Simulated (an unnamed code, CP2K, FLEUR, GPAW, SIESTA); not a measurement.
## One structure in several programs: CuSn3 (P6_3/mmc, 8 atoms in the cell)

Self-consistent single point.

```
CuSn3
1.0
    6.62288     0.00000     0.00000
   -3.31144     5.73558     0.00000
    0.00000     0.00000     5.00481
Cu Sn
2 6
Direct
  0.66667   0.33333   0.25000
  0.33333   0.66667   0.75000
  0.34469   0.17234   0.75000
  0.65531   0.82766   0.25000
  0.17234   0.34469   0.25000
  0.82766   0.65531   0.75000
  0.82766   0.17234   0.75000
  0.17234   0.82766   0.25000
```

Shared settings, as the unnamed code writes them: kpoints.mp_grid.grid = 3 3 4; scf.occupations.method = gaussian; scf.occupations.width = 0.1 eV. Potentials and cutoffs stand in the table.

```json
[
 {"code": "SIESTA", "model": "LDA PW92, numerical atomic orbitals DZP, PseudoDojo LDA standard norm-conserving potentials (rewritten from UPF to PSML)", "pressure (GPa)": "-3.45", "largest force (eV/Å)": "0.278", "cutoff": "grid 350 Ry"},
 {"code": "CP2K", "model": "LDA (Pade form), GPW, DZVP-MOLOPT-SR-GTH basis, GTH-PADE potentials (GTH_POTENTIALS)", "pressure (GPa)": "-3.33", "largest force (eV/Å)": "0.270", "cutoff": "grid 600 Ry"},
 {"code": "FLEUR", "model": "LDA (Perdew-Zunger), all-electron FLAPW (FLEUR), scalar-relativistic valence", "pressure (GPa)": "–", "largest force (eV/Å)": "0.312", "cutoff": "Kmax 3.8 1/bohr"},
 {"code": "GPAW", "model": "LDA (Perdew-Wang 92), GPAW PAW datasets LDA (gpaw-data 1.0.1)", "pressure (GPa)": "-4.13", "largest force (eV/Å)": "0.308", "cutoff": "850 eV"},
 {"code": "unnamed code", "model": "LDA (PW92), PAW files made with PBE", "pressure (GPa)": "-3.95", "largest force (eV/Å)": "0.312", "cutoff": "420 eV"}
]
```

A dash marks a value that a program does not give, or that is left out as unsure.

On the unnamed code's run: spin polarisation is off.

The spread over the programs that give each value: pressure within 0.80 GPa; largest force within 0.042 eV/Å.

SIESTA and CP2K use small atom-centred bases, whose incompleteness enters pressures, forces and empty levels differently from a plane-wave cutoff. FLEUR treats all electrons, but the usual bases taken here (sphere radii, linearisation, local orbitals, empty states) were not tested for convergence, so the values are no reference for the others. The unnamed code's pressure is given at a fixed set of plane waves, as the other plane-wave codes print theirs.

The starting cell comes from a database of computed structures (which also holds hypothetical and non-ambient phases and stackings), without a prior relaxation at this level.

Keys are those of the unnamed code.
